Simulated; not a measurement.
## La2O3 under a change: x(Ba) = 0.75, 10 atoms, Cm

Take La2O3 (space group P-3m1, No. 164; a = 3.940 Å, c = 6.188 Å) as the base.

The other end (x = 1) is Ba2O3 (space group P-3m1, No. 164; ferromagnetic; a hypothetical phase, not in the database extracts checked): 20.95 Å³/atom, gap zero; this end may not be an ambient phase.

Perturbation: a fraction x = 0.75 of the La sites is given to Ba, ordered in a cell of 10 atoms (starting symmetry Cm) and fully relaxed.

All numbers come from Kohn–Sham DFT with the PBE functional, run with PAW and 420 eV plane waves, no spin-orbit coupling. Settings: 12×12×7 k-points, 0.05 eV Fermi–Dirac smearing, for the changed cell.

The volume per atom increases by 3.06 Å³ (16.64 Å³ → 19.70 Å³) and the density decreases by 1.05 g/cm³, from 6.50 g/cm³ to 5.45 g/cm³. The band gap goes from 3.83 eV to zero and the mixing energy comes out as +0.04 eV/atom (to 0.01 eV only: unlike meshes or grids) (against an end that may be hypothetical). The deviation of the volume from the linear (Vegard-type) interpolation amounts to -0.9 %.

The magnetic state is the one reached from the starting moments; the real material's order can differ, and small cells can't hold many antiferromagnetic ones. A trial with spin polarisation found a lower state for one case, which could not be relaxed; the values given are those without spin. Each cell is one ordered arrangement of few atoms, which overstates ordering effects compared with a random alloy. Whether these cells are dynamically stable was not tested. Spin-polarised in the final run: Ba2O3; the other runs are not. An odd electron count without spin: Ba3LaO6. Ba3LaO6 has a high density of states at the Fermi level and may be magnetic at this level.
